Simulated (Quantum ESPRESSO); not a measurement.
Output of a Quantum ESPRESSO run (abridged):

```
     file Rb.pbe-spn-kjpaw_psl.1.0.0.UPF: wavefunction(s)  4S renormalized
     G-vector sticks info
     --------------------
     sticks:   dense  smooth     PW     G-vecs:    dense   smooth      PW
     Sum        1743    1001    291                46049    19861    3151

     bravais-lattice index     =            3
     lattice parameter (alat)  =      10.5168  a.u.
     unit-cell volume          =     581.5950 (a.u.)^3
     number of atoms/cell      =            1
     number of atomic types    =            1
     number of electrons       =         9.00
     number of Kohn-Sham states=            9
     kinetic-energy cutoff     =      40.0000  Ry
     charge density cutoff     =     280.0000  Ry
     scf convergence threshold =      1.0E-09
     mixing beta               =       0.7000
     number of iterations used =            8  plain     mixing
     Exchange-correlation= SLA  PW   PBX  PBC
                           (   1   4   3   4   0   0   0)

     crystal axes: (cart. coord. in units of alat)
               a(1) = (   0.500000   0.500000   0.500000 )
               a(2) = (  -0.500000   0.500000   0.500000 )
               a(3) = (  -0.500000  -0.500000   0.500000 )

     reciprocal axes: (cart. coord. in units 2 pi/alat)
               b(1) = (  1.000000  0.000000  1.000000 )
               b(2) = ( -1.000000  1.000000  0.000000 )
               b(3) = (  0.000000 -1.000000  1.000000 )

     ./Rb.pbe-spn-kjpaw_psl.1.0.0.UPF
     Pseudo is Projector augmented-wave + core cor, Zval =  9.0
     Shape of augmentation charge: PSQ
     Using radial grid of 1219 points,  6 beta functions with:
     Q(r) pseudized with 0 coefficients

     atomic species   valence    mass     pseudopotential
     Rb                9.00    85.46780     Rb( 1.00)

     48 Sym. Ops., with inversion, found

     point group O_h (m-3m)
     there are 10 classes
   Cartesian axes

     site n.     atom                  positions (alat units)
         1        Rb     tau(   1) = (   0.0000000   0.0000000   0.0000000  )

   Crystallographic axes

     site n.     atom                  positions (cryst. coord.)
         1        Rb     tau(   1) = (  0.0000000  0.0000000  0.0000000  )

     number of k points=    56  Gaussian smearing, width (Ry)=  0.0200
                       cart. coord. in units 2pi/alat
        k(    1) = (   0.0000000   0.0000000   0.0000000), wk =   0.0015026
        k(    2) = (   0.0000000  -0.0909091   0.0909091), wk =   0.0180316
        k(    3) = (   0.0000000  -0.1818182   0.1818182), wk =   0.0180316
   [... 53 lines left out ...]

     Dense  grid:    46049 G-vectors     FFT dimensions: (  50,  50,  50)

     Smooth grid:    19861 G-vectors     FFT dimensions: (  40,  40,  40)

     Initial potential from superposition of free atoms

     starting charge       8.9779, renormalised to       9.0000

     Self-consistent Calculation

     iteration #  1     ecut=    40.00 Ry     beta= 0.70
     Davidson diagonalization with overlap

---- Real-time Memory Report at c_bands before calling an iterative solver
           190 MiB given to the printing process from OS
            50 MiB allocation reported by mallinfo(arena+hblkhd)
------------------
     ethr =  1.00E-02,  avg # of iterations =  6.7

     Threshold (ethr) on eigenvalues was too large:
     Diagonalizing with lowered threshold

     Davidson diagonalization with overlap

---- Real-time Memory Report at c_bands before calling an iterative solver
           209 MiB given to the printing process from OS
            62 MiB allocation reported by mallinfo(arena+hblkhd)
------------------
     ethr =  1.36E-05,  avg # of iterations =  7.9

     total energy              =    -239.92002968 Ry
     estimated scf accuracy    <       0.00122608 Ry

     iteration #  2     ecut=    40.00 Ry     beta= 0.70
     Davidson diagonalization with overlap

---- Real-time Memory Report at c_bands before calling an iterative solver
           211 MiB given to the printing process from OS
            65 MiB allocation reported by mallinfo(arena+hblkhd)
------------------
     ethr =  1.36E-05,  avg # of iterations =  2.0

     total energy              =    -239.92027434 Ry
     estimated scf accuracy    <       0.00008313 Ry

     iteration #  3     ecut=    40.00 Ry     beta= 0.70
     Davidson diagonalization with overlap

---- Real-time Memory Report at c_bands before calling an iterative solver
           212 MiB given to the printing process from OS
            66 MiB allocation reported by mallinfo(arena+hblkhd)
------------------
     ethr =  9.24E-07,  avg # of iterations =  2.9

     total energy              =    -239.92028420 Ry
     estimated scf accuracy    <       0.00000651 Ry

     iteration #  4     ecut=    40.00 Ry     beta= 0.70
     Davidson diagonalization with overlap

---- Real-time Memory Report at c_bands before calling an iterative solver
           213 MiB given to the printing process from OS
            66 MiB allocation reported by mallinfo(arena+hblkhd)
------------------
     ethr =  7.23E-08,  avg # of iterations =  1.8

     total energy              =    -239.92028493 Ry
     estimated scf accuracy    <       0.00000012 Ry

     iteration #  5     ecut=    40.00 Ry     beta= 0.70
     Davidson diagonalization with overlap

---- Real-time Memory Report at c_bands before calling an iterative solver
           213 MiB given to the printing process from OS
            67 MiB allocation reported by mallinfo(arena+hblkhd)
------------------
     ethr =  1.29E-09,  avg # of iterations =  2.9

     total energy              =    -239.92028498 Ry
     estimated scf accuracy    <       0.00000003 Ry

     iteration #  6     ecut=    40.00 Ry     beta= 0.70
     Davidson diagonalization with overlap

---- Real-time Memory Report at c_bands before calling an iterative solver
           214 MiB given to the printing process from OS
            68 MiB allocation reported by mallinfo(arena+hblkhd)
------------------
     ethr =  3.49E-10,  avg # of iterations =  2.0

     End of self-consistent calculation

          k = 0.0000 0.0000 0.0000 (  2491 PWs)   bands (ev):

   -26.6668 -10.7023 -10.7023 -10.7023   0.1660   5.9410   5.9410   5.9410
     6.9115

     occupation numbers
     1.0000   1.0000   1.0000   1.0000   1.0000   0.0000   0.0000   0.0000
     0.0000

          k = 0.0000-0.0909 0.0909 (  2489 PWs)   bands (ev):

   -26.6664 -10.7118 -10.7054 -10.7024   0.2686   5.7835   5.7987   6.0368
     6.7051

     occupation numbers
     1.0000   1.0000   1.0000   1.0000   1.0000   0.0000   0.0000   0.0000
     0.0000

   [... 54 blocks of this kind left out ...]

     the Fermi energy is     2.2104 ev

!    total energy              =    -239.92028499 Ry
     estimated scf accuracy    <          2.9E-11 Ry
     smearing contrib. (-TS)   =      -0.00237583 Ry
     internal energy E=F+TS    =    -239.91790915 Ry

     The total energy is F=E-TS. E is the sum of the following terms:
     one-electron contribution =     -24.49744434 Ry
     hartree contribution      =      13.90758946 Ry
     xc contribution           =     -19.24365021 Ry
     ewald contribution        =     -28.02924430 Ry
     one-center paw contrib.   =    -182.05515975 Ry
      -> PAW hartree energy AE =      28.54559176 Ry
      -> PAW hartree energy PS =     -28.43101181 Ry
      -> PAW xc energy AE      =    -200.57467852 Ry
      -> PAW xc energy PS      =      18.40493882 Ry
      -> total E_H with PAW    =      14.02216940 Ry
      -> total E_XC with PAW   =    -201.41338991 Ry

     convergence has been achieved in   6 iterations

     Forces acting on atoms (cartesian axes, Ry/au):

     atom    1 type  1   force =     0.00000000    0.00000000    0.00000000

     Total force =     0.000000     Total SCF correction =     0.000000

          total   stress  (Ry/bohr**3)                   (kbar)     P=        1.71
   0.00001164  -0.00000000   0.00000000            1.71       -0.00        0.00
  -0.00000000   0.00001164   0.00000000           -0.00        1.71        0.00
   0.00000000   0.00000000   0.00001164            0.00        0.00        1.71

   JOB DONE.
```

### Question
Write an input that gives this output.

### Answer
Other spellings and defaults could give the same log, and not every line can be read from it. The input that was run (DFT, PBE, plane waves, PSlibrary PAW (PBE) pseudopotentials):

```fortran
&CONTROL
    calculation = 'scf'
    prefix = 'Rb'
    outdir = './work'
    pseudo_dir = './'
    verbosity = 'high'
    tprnfor = .true.
    tstress = .true.
/
&SYSTEM
    ibrav = 3
    celldm(1) = 10.51679832
    nat = 1
    ntyp = 1
    ecutwfc = 40
    ecutrho = 280
    occupations = 'smearing'
    smearing = 'gauss'
    degauss = 0.019992
/
&ELECTRONS
    conv_thr = 1.0d-9
/
ATOMIC_SPECIES
Rb    85.4678  Rb.pbe-spn-kjpaw_psl.1.0.0.UPF
ATOMIC_POSITIONS {angstrom}
Rb    0.00000000    0.00000000    0.00000000
K_POINTS {automatic}
11 11 11  0 0 0
```

The starting cell has typed, rounded lattice constants, without a prior relaxation at this level. Its lattice was rescaled by a random factor within 2.5 % of one.
